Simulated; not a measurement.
# CsGeI₃ (R3m, No. 160; start COD 4123710): bulk modulus by level of theory

No measured value is used here.

Q: Put these levels in order of the bulk modulus that they give for CsGeI₃ (R3m, No. 160; start COD 4123710), smallest first: LDA, PBE, r²SCAN.

A: PBE (7.6 GPa), r²SCAN (9.9 GPa), LDA (20.8 GPa)

Unless a cell is named, each level is at its own relaxed cell (LDA 38.49, PBE 45.90, r²SCAN 44.69 Å³/atom).

LDA, r²SCAN, PBE: the bulk modulus is −V dP/dV from two relaxed cells at ±2 % in volume. LDA, r²SCAN, PBE: the relaxation could not lower the start's symmetry, so the cell can be a saddle point above a distorted one. Each level is taken at its own relaxed cell. Cutoffs differ between the levels. The program's density-functional and Hartree–Fock values are scalar-relativistic unless marked +SOC, with PAW data made under PBE.
